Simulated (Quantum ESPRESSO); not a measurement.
# Short convergence ladders for InN (P3m1, 4 atoms in the cell)

```yaml
crystal:
  lattice:
    - [1.76115, -3.05040, 0.00000]
    - [1.76115, 3.05040, 0.00000]
    - [0.00000, 0.00000, 5.67150]
  atoms:
    - { symbol: In, position: [0.66667, 0.33333, 0.50882] }
    - { symbol: In, position: [0.33333, 0.66667, 0.00000] }
    - { symbol: N, position: [0.66667, 0.33333, 0.87900] }
    - { symbol: N, position: [0.33333, 0.66667, 0.37900] }
```

Base method: PBE, GBRV 1.5 ultrasoft (PBE) pseudopotentials (plane waves; Quantum ESPRESSO).

Base settings: ecutwfc = 40 Ry; ecutrho = 200 Ry; occupations = smearing; smearing = fd; degauss = 0.0036749 Ry; potentials = {In: in_pbe_v1.4.uspp.F.UPF, N: n_pbe_v1.2.uspp.F.UPF}; K_POINTS = automatic 6 6 3 0 0 0; conv_thr = 1e-10 Ry; mixing_beta = 0.3.

The count of work is k-points × plane waves × bands × iterations; it is no time. 

**The k-point mesh at a smearing width of 0.02 eV**

In this ladder: degauss = 0.00147 Ry.

Only quantities that move along the ladder and can be compared are tabulated.

| K_POINTS | free energy less the last step's (meV/atom) | pressure (GPa) | largest difference of a force vector from the last step's (eV/Å) | count of work / last |
|---|---|---|---|---|
| automatic 4 4 2 0 0 0 | 16.31 | 6.16 | 0.054 | 0.015 |
| automatic 5 5 3 0 0 0 | 5.50 | 5.97 | 0.021 | 0.023 |
| automatic 6 6 3 0 0 0 | 2.53 | 5.92 | 0.014 | 0.033 |
| automatic 8 8 5 0 0 0 | 0.39 | 5.87 | 0.004 | 0.077 |
| automatic 12 12 7 0 0 0 | 0.03 | 5.86 | 0.001 | 0.21 |
| automatic 17 17 10 0 0 0 | 0.02 | 5.85 | 0.000 | 0.56 |
| automatic 21 21 12 0 0 0 | 0.00 | 5.85 | 0.000 | 1.0 |

Coarsest K_POINTS that holds the free energy within 2 meV/atom of the last step, with all finer ones: automatic 8 8 5 0 0 0, at 0.077 of the last step's count of work; the step before is off by 2.5 meV/atom.

Coarsest K_POINTS that holds the forces within 0.01 eV/Å of the last step, with all finer ones: automatic 8 8 5 0 0 0, at 0.077 of the last step's count of work; the step before is off by 0.014 eV/Å.

Coarsest K_POINTS that holds the pressure within 0.1 GPa of the last step, with all finer ones: automatic 6 6 3 0 0 0, at 0.033 of the last step's count of work; the step before is off by 0.12 GPa.

**The width of Gaussian smearing**

In this ladder: smearing = gauss; K_POINTS = automatic 10 10 5 0 0 0.

Narrow widths need finer meshes than wide ones, so the last steps can hold mesh noise.

Only quantities that move along the ladder and can be compared are tabulated; pressure and forces are left out, as mesh noise rules them at narrow widths.

```tsv
degauss	free energy less the last step's (meV/atom)	energy extrapolated to zero width less the last step's (meV/atom)
0.073499 Ry	-7.31	5.18
0.036749 Ry	-0.83	0.21
0.02205 Ry	-0.29	-0.10
0.0147 Ry	-0.14	-0.05
0.0073499 Ry	0.00	0.00
```

Widest degauss that holds the energy extrapolated to zero width within 1 meV/atom of the last step, with all finer ones: 0.036749 Ry; the step before is off by 5.2 meV/atom.

Widest degauss that holds the free energy within 2 meV/atom of the last step, with all finer ones: 0.036749 Ry; the step before is off by 7.3 meV/atom.

At 0.036749 Ry and narrower, the extrapolation to zero width removes most of the smearing's effect on the energy. At 0.073499 Ry it overshoots and is still off by 5.2 meV/atom, against 7.3 meV/atom for the free energy.

On the base run: the starting cell has typed, rounded lattice constants, without a prior relaxation at this level. Its lattice was rescaled by up to half a per cent. One atom was moved a little off its site on purpose, which lowers the symmetry of wurtzite InN to P3m1. In the base run, with a pressure of about 6 GPa the cell is away from its equilibrium volume at this level. The run gives no clean gap (levels at the Fermi energy touch, overlap or are partly filled at this smearing), which alone does not show that the compound is a metal. Without a gap this mesh is coarse (it stands for a supercell whose shortest vector is 17 Å).

Left out of this page: 2 runs of the series outside the window shown, repeating another row's setting, or not comparable.
